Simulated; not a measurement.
# VN: x(Nb) = 0.25, 8 atoms, Cm

Take VN in the zinc blende structure (space group F-43m, No. 216; a = 4.3828 Å; a model cell, its experimental status unchecked) as the base.

The other end (x = 1) is NbN in the zinc blende structure (space group F-43m, No. 216; a model cell, its experimental status unchecked): 13.16 Å³/atom, gap zero; this end may not be an ambient phase.

The change: Nb replaces 25.0 % of the V, ordered in a cell of 8 atoms (starting symmetry Cm) and fully relaxed.

The values are results of PBEsol, scalar-relativistic without spin-orbit coupling, not measurements. Settings: 11×11×6 k-points, 0.05 eV Fermi–Dirac smearing, for the changed cell.

```csv
quantity,base,changed,shift
volume per atom,10.52 Å³,11.07 Å³,+0.55 Å³
density,5.12 g/cm³,5.66 g/cm³,+0.533 g/cm³
shortest interatomic distance,1.898 Å,1.835 Å,-0.063 Å
band gap,zero,zero,–
mixing energy (to 0.01 eV only: unlike meshes or grids) (against an end that may be hypothetical),–,-0.01 eV/atom,–
deviation of the volume from the linear (Vegard-type) interpolation,–,-1.0 %,–
mean first-shell distances,–,"V–N 1.907 Å (end compound 1.898 Å), Nb–N 2.068 Å (end compound 2.045 Å)",–
```

These are small ordered cells, not random alloys; other orderings at the same x differ. Whether these cells are dynamically stable was not tested. Seeded moments were not kept for x(Nb) = 0.25, 8 atoms, Cm and the base. All final runs are without spin polarisation.
